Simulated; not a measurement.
## By hand: energy of configuration A over configuration B

Consider the energy of configuration A over configuration B. The value is E(A) − E(B).

A: a supercell of 72 sites of AlN (wurtzite, P6₃mc) with C off the lattice sites (1 N at 1.33 Å); spin state with PBE: run without spin.

B: a supercell of 72 sites of AlN (wurtzite, P6₃mc) with C off the lattice sites (3 N at 1.97 Å and 3 Al at 2.06 Å); spin state with PBE: run without spin.

Setting: static, neutral cells (PAW) whose structures rest at the PBE level. The program runs with its default PAW set. Other levels take these structures. The lattices are those relaxed with PBE, so at other levels the solids can be strained. Larger cells are relaxed from a start prepared with the learned potential CHGNet, on a coarser mesh till forces fall under 0.03 eV/Å, which some starts already meet. A dispersion term (D3(BJ), or D4 for r2SCAN) was computed beside these levels and is taken off wherever the name lacks it. Cell A has symmetry Cm within 0.02 Å and got no random move, so less symmetric positions, which may lie lower, weren't tried. Cell B has symmetry P3m1 within 0.02 Å and got no random move, so less symmetric positions, which may lie lower, weren't tried.

Total energies of the cells in eV, at zero smearing width. They compare only within one column; the weights balance every element.

```
cell        atoms  weight        r2SCAN
----------  -----  ------  ------------
A: AlN:C_i     73      +1  -33670.19369
B: AlN:C_i     73      −1  -33667.89383
```

r2SCAN: (-33670.19369) − (-33667.89383) = -2.300 eV.

What follows from the r2SCAN value: With equal degeneracies and no entropy terms, the ratio of A to B in equilibrium is exp(−ΔE/k_BT) with ΔE = -2.300 eV: 4.3×10^38 at 300 K and 3.9×10^11 at 1000 K.
